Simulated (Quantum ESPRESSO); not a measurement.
Quantum ESPRESSO 7.5, DFT, PBE, plane waves, SSSP 1.1.2 efficiency PBE: Ni(111) slab of 3 layers, 1x1, atoms displaced, unrelaxed, 3 atoms, spin-polarised from a ferromagnetic start (nspin = 2, starting_magnetization 0.1 on Ni). Basis and mesh were picked for this test and aren't claimed converged.

| Item | Result |
|---|---|
| cell | 2.49, 2.49, 20.07 Å; 90, 90, 60° |
| distance to the nearest atom | 2.46 to 2.49 Å |
| task | scf |
| k mesh | 6×6×1 |
| ecutwfc | 45 Ry |
| ecutrho | 360 Ry |
| occupations | smearing |
| smearing | mv |
| degauss | 0.02 Ry |
| conv_thr | 3e-09 Ry |
| tprnfor | true |
| tstress | false |
| k-point pools (-nk) | 8 |
| diagonalization | david (default) |
| mixing_mode | plain (default) |
| mixing_beta | 0.7 (default) |
| mixing_ndim | 8 (default) |
| k-points computed (for each spin) | 20 |
| bands | 32 |
| electrons | 54 |
| G-vectors of the density | 84139 |
| FFT grid | 30×30×240 |

One run each. The counts of a restarted run leave out the earlier run.

All on 8 ranks. Base settings, kept where nothing else is said: startingwfc = atomic+random (default), startingpot = atomic (default), start = no earlier run (default). The settings tried:
- startingwfc = file, startingpot = file, start = density and orbitals of a run with one atom 0.03 Å away
- startingwfc = atomic
- startingpot = file, start = density of a run with one atom 0.03 Å away
- startingwfc = file, start = orbitals of a run with one atom 0.03 Å away
- startingwfc = random
- the base settings

Question: Which settings need the fewest SCF iterations, which the most, and do any fail to converge?

Answer: Fewest SCF iterations: startingpot = file, start = density of a run with one atom 0.03 Å away (24); startingwfc = file, startingpot = file, start = density and orbitals of a run with one atom 0.03 Å away (24). Most among those that reach the base run's result: the base settings (53); startingwfc = file, start = orbitals of a run with one atom 0.03 Å away (51); startingwfc = atomic (48). All converged.

```csv
setting,SCF iterations,end
"startingpot = file, start = density of a run with one atom 0.03 Å away",24,converged
"startingwfc = file, startingpot = file, start = density and orbitals of a run with one atom 0.03 Å away",24,converged
startingwfc = random,45,converged
startingwfc = atomic,48,converged
"startingwfc = file, start = orbitals of a run with one atom 0.03 Å away",51,converged
the base settings,53,converged
```
